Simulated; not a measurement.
Functionals compared on O on monolayer 1H WS2, one in a 3x3 cell, started at the site 'bridge S-S (span 3.2 Å)', in the program (plane waves, PAW). The structure was relaxed with PBE; the other rows are single points on it, each with its references at the same level. Cutoff 420 eV (500 eV for r2SCAN). The points keep PBE's geometry, so each functional's own relaxation is left out.

Host crystal: monolayer 1H WS2, with a band gap (PBE, scalar-relativistic without spin-orbit coupling).

Model: 28-atom slab, 2x2x1 mesh, Fermi-Dirac 0.01 eV, dipole correction, 1 atoms held, the rest relaxed; no symmetry held; spin-polarised, no spin-orbit, no U, no dispersion correction. The starting moment vanished. At the end the O has left the bridge and sits on top of a single S, 1.49 Å away. In PBE it is, or lies within 0.03 eV of, the lowest of the starts that converged. These notes are the PBE run's. r2SCAN: The program's check for a lower electronic state was not made. Adsorption energies are against ½ O2(g). A negative adsorption energy means that the adsorbate is more stable on the surface than in its reference.

```
functional  adsorption energy (eV)  magnetic moment of the cell (μB)          rough cost of the single point
----------  ----------------------  --------------------------------  --------------------------------------
PBE                          -0.33                              0.00                                       –
RPBE                         -0.14                              0.00             very roughly 5 core-minutes
r2SCAN                  (withheld)                              0.00  about 11 core-minutes (a rough figure)
```

**Question.** Some entries are withheld; supply them.

**Answer.** 
- r2SCAN, adsorption energy (eV): -0.35

The program is a first-principles code.
